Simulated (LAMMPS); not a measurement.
Melts of Cu (fcc) with 50 % of Cu sites Ni cooled to 300 K at several rates.

Computed with classical MD, pair style eam/alloy, file CuNi.eam.alloy; code LAMMPS.

| cooling rate (K/s) | state | density | coordination number of Cu by Ni | rough cost |
|---|---|---|---|---|
| 1e+12 | crystallised | 8.63 g/cm³ (one sample) | 6.03 (counted to 3.10 Å) | 50 core-minutes |
| 1e+13 | partly crystallised, still largely disordered | 8.46 g/cm³ (one sample) | 6.58 (counted to 3.26 Å) | 11 core-minutes |
| 1e+14 | glass | 8.41 g/cm³ (one sample) | 6.72 (counted to 3.34 Å) | 5 core-minutes |

Costs are rough and include melting and analysis.

Caution (rows 1e+12; 1e+13): the cell keeps the atom count and shape of the starting crystal, which eases freezing.
